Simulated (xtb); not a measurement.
xtb 6.7.1, GFN1-xTB: V(NH)(OMe)2(NH2) (C[O][V](=[NH])([NH2])[O]C), 16 atoms. The geometry is a generated start, not checked to be a minimum at this level.

```
Quantity                                                                                                       Result
------------------------  -------------------------------------------------------------------------------------------
method                                                                                                       GFN1-xTB
--acc                                                                                                     1 (default)
--etemp (K)                                                                                             300 (default)
detailed input (--input)  none: ANC optimiser, Lindh (1995) Hessian, microcycle=20, maxdispl=1.0, hlow=0.01 (default)
basis functions                                                                                                    52
valence electrons                                                                                                  44
```

```xyz
16

V     -0.2225    -0.1504     0.2763
N     -0.1624    -1.7382     0.4256
H     -0.0406    -2.7488     0.4629
O     -0.8296     0.2906    -1.1876
C     -1.3392     0.0377    -2.4332
H     -1.0829    -0.9848    -2.7544
H     -2.4371     0.1312    -2.4190
H     -0.9391     0.7502    -3.1693
O      1.1849     0.5788     0.7012
C      2.4856     0.6813     1.1078
H      2.8337    -0.2734     1.5326
H      3.1345     0.9464     0.2591
H      2.5849     1.4643     1.8746
N     -1.4473     0.2240     1.5248
H     -1.7469     1.1849     1.6685
H     -1.9759    -0.3939     2.1300
```

Charge 0 and multiplicity 1 are set for this test and not shown to be the ground state.

The structure is relaxed from this start with --opt LEVEL for the levels crude, sloppy, loose, lax, normal, tight, vtight, extreme, once each. Up to the end of the extreme run atoms move by at most 0.76 Å along an axis.

Which level is enough to come within 5 meV of the tightest end point?

sloppy: 10 cycles against 94, ending 2.8 meV above.

```json
[
 {"level": "crude", "cycles": "4", "energy above the extreme run (meV)": "27", "gradient norm (eV/Å)": "0.44"},
 {"level": "sloppy", "cycles": "10", "energy above the extreme run (meV)": "2.8", "gradient norm (eV/Å)": "0.17"},
 {"level": "loose", "cycles": "11", "energy above the extreme run (meV)": "1.6", "gradient norm (eV/Å)": "0.13"},
 {"level": "lax", "cycles": "12", "energy above the extreme run (meV)": "1.3", "gradient norm (eV/Å)": "0.11"},
 {"level": "normal", "cycles": "14", "energy above the extreme run (meV)": "1.1", "gradient norm (eV/Å)": "0.028"},
 {"level": "tight", "cycles": "16", "energy above the extreme run (meV)": "1.1", "gradient norm (eV/Å)": "0.016"},
 {"level": "vtight", "cycles": "68", "energy above the extreme run (meV)": "0.14", "gradient norm (eV/Å)": "0.0027"},
 {"level": "extreme", "cycles": "94", "energy above the extreme run (meV)": "—", "gradient norm (eV/Å)": "0.0024"}
]
```
